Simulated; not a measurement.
Given:

```
CELL_PARAMETERS angstrom
      3.38138     0.00000     0.00000
     -1.69069     2.92836     0.00000
      0.00000     0.00000     8.00894
ATOMIC_POSITIONS crystal
  O  0.00000 0.00000 0.19859
  Hf 0.66667 0.33333 0.30940
  O  0.33333 0.66667 0.41143
  O  0.66667 0.33333 0.58857
  Hf 0.33333 0.66667 0.69060
  O  0.00000 0.00000 0.80141
```

No spin polarisation.

The values are results of an electronic-structure code, r2SCAN+rVV10, PAW, cutoff 500 eV, scalar-relativistic without spin-orbit coupling, not measurements. Γ-centred 11×11×4 mesh, Fermi–Dirac width 0.05 eV.

Predict the band gap and gap character.


- Band gap: 5.00 eV
- Gap character (in this cell's own zone, which can be folded): indirect, k = (0, 0.364, 1/4) in the run's primitive reciprocal basis → k = (0, 0.091, -1/2) in the run's primitive reciprocal basis

No symmetry-breaking start was tried, so stability is untested.
